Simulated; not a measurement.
Effect of Mo interstitial (started 2.33 Å from the nearest host atom) on MoS2

Consider an 18-atom supercell of MoS2 in the 2H-MoS2 type structure (space group P6_3/mmc, No. 194; a = 3.149 Å, c = 12.090 Å; layered, stacked along the Cartesian z axis) at its relaxed geometry.

Perturbation: one Mo atom is added in an open site, starting 2.33 Å from the nearest host atom, atoms relaxed at fixed cell, starting from a slightly rattled geometry.

Calculations: DFT with PBE-D3(BJ), PAW potentials and a 420 eV plane-wave cutoff, no spin-orbit coupling. k-mesh 5×5×5 (Γ-centred); smearing 0.01 eV (Fermi–Dirac).

| quantity | base | changed | shift |
|---|---|---|---|
| pressure | 0.0 GPa | 3.2 GPa | +3.2 GPa |
| gap of the supercell | 0.82 eV | zero | – |
| largest displacement of a host atom from its site in the perfect cell | – | 0.17 Å | – |
| final site of the added atom | – | 6 S at 2.39–2.40 Å (octahedral) | – |

Final structure:

```yaml
crystal:
  lattice:
    - [4.72406, -2.72744, 0.00000]
    - [0.00000, 5.45488, 0.00000]
    - [-1.57469, -2.72744, 12.09029]
  atoms:
    - { symbol: Mo, position: [0.08929, 0.51385, 0.26451] }
    - { symbol: Mo, position: [0.75185, 0.83886, 0.26445] }
    - { symbol: Mo, position: [0.42625, 0.17622, 0.26431] }
    - { symbol: Mo, position: [0.57513, 0.82361, 0.73597] }
    - { symbol: Mo, position: [0.25014, 0.16100, 0.73613] }
    - { symbol: Mo, position: [0.91293, 0.48677, 0.73620] }
    - { symbol: S, position: [0.19943, 0.73850, 0.60795] }
    - { symbol: S, position: [0.87002, 0.06776, 0.60806] }
    - { symbol: S, position: [0.54090, 0.40882, 0.60803] }
    - { symbol: S, position: [0.37126, 0.41495, 0.13312] }
    - { symbol: S, position: [0.04524, 0.76258, 0.13306] }
    - { symbol: S, position: [0.71952, 0.08895, 0.13336] }
    - { symbol: S, position: [0.46122, 0.59111, 0.39253] }
    - { symbol: S, position: [0.13220, 0.93258, 0.39254] }
    - { symbol: S, position: [0.80231, 0.26142, 0.39247] }
    - { symbol: S, position: [0.28274, 0.91152, 0.86752] }
    - { symbol: S, position: [0.95614, 0.23698, 0.86717] }
    - { symbol: S, position: [0.63035, 0.58545, 0.86733] }
    - { symbol: Mo, position: [0.99925, 0.00104, 0.00028] }
```

Other magnetic orders, which the real material may have, were not ruled out. In so small a cell the defect repeats every few ångströms: this is an ordered compound, not a dilute defect. A case with no gap was solved on a k-mesh chosen for an insulator, which is coarse for it. Seeded moments were not kept for Mo interstitial (started 2.33 Å from the nearest host atom). The defect cell is spin-polarised and ends with 0.0 μB.
